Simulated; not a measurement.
Start from HgSe in the zinc blende structure (space group F-43m, No. 216; a = 6.1835 Å). Axes: x, y, z lie along the cube axes.

The values are results of r2SCAN, PAW, 500 eV (scalar-relativistic without spin-orbit coupling), not measurements.

Modification: the cell is scaled by 0.9882 in all directions, atoms relaxed at fixed cell.

### Question
Predict the stress tensor and what it implies for the stiffness.

### Answer
Stress of the strained cell less that of the base (GPa, compression positive):
```
    1.9     0.0     0.0
    0.0     1.9     0.0
    0.0     0.0     1.9
```

Then B = −ΔP/(ΔV/V₀) with ΔV/V₀ = -0.0350 gives secant stiffness values (nonlinear terms included at this strain): B ≈ 56 GPa.

As a check, the harmonic strain energy −½ V₀ Δσ:ε is 6.4 meV/atom; the computed energy rise is 6.1 meV/atom.

A case with no gap was solved on a k-mesh chosen for an insulator, which is coarse for it. No phonon test of stability was made. All final runs are without spin polarisation.
